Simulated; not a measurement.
The parent structure is ZnS in the zinc blende structure (space group F-43m, No. 216; a = 5.4434 Å). Axes: x, y, z lie along the cube axes.

The change: biaxial strain +3.39 %, plane normal [001], relaxed out of plane (Cartesian); in-plane vectors clamped, the third vector and the atoms free.

Levels (PAW): PBE (420 eV, spin-orbit coupling left out); r2SCAN (500 eV, without spin-orbit coupling); HSE06 (420 eV, spin-orbit coupling left out); PBE+SOC (420 eV, spin-orbit coupling included).

One geometry, relaxed with PBE, under each level:

The valence-band top lists the three highest levels at Γ (Kramers pairs under SOC), from the VBM.

| level | band gap | lowest conduction level above the VBM at special points | valence-band top at Γ | electron mass | hole mass | pressure |
|---|---|---|---|---|---|---|
| PBE | 1.74 eV | Γ 1.74 eV; N 3.01 eV; M 3.17 eV; X 3.49 eV | 0.00, -0.22, -0.22 eV | 0.16 mₑ (at Γ) | 0.18 mₑ out of plane, 0.73 mₑ in plane (at Γ) | -1.81 GPa |
| r2SCAN | [?] | [?] | – | [?] | [?] | [?] |
| HSE06 | 2.94 eV | Γ 2.94 eV; N 4.23 eV; M 4.13 eV | – | – | – | – |
| PBE+SOC | 1.74 eV | Γ 1.74 eV; N 3.00 eV; M 3.17 eV; X 3.49 eV | 0.00, -0.20, -0.24 eV | 0.16 mₑ (at Γ) | 0.18 mₑ out of plane, 0.70 mₑ in plane (at Γ) | -1.83 GPa |

### Question
Give the withheld r2SCAN results.

### Answer

- r2SCAN, band gap: 2.28 eV
- r2SCAN, lowest conduction level above the VBM at special points: Γ 2.28 eV; N 3.49 eV; M 3.47 eV; X 3.82 eV
- r2SCAN, electron mass: 0.18 mₑ (at Γ)
- r2SCAN, hole mass: 0.21 mₑ out of plane, 0.71 mₑ in plane (at Γ)
- r2SCAN, pressure: -4.02 GPa

Single points use the geometry relaxed with PBE. Their cutoffs differ, which shifts pressures a little. Differences between runs with and without spin-orbit coupling are approximate. Masses are band curvatures over ±0.01 Å⁻¹ around the edge. Stability against distortions was not tested. k-point labels follow each cell's own Brillouin zone.
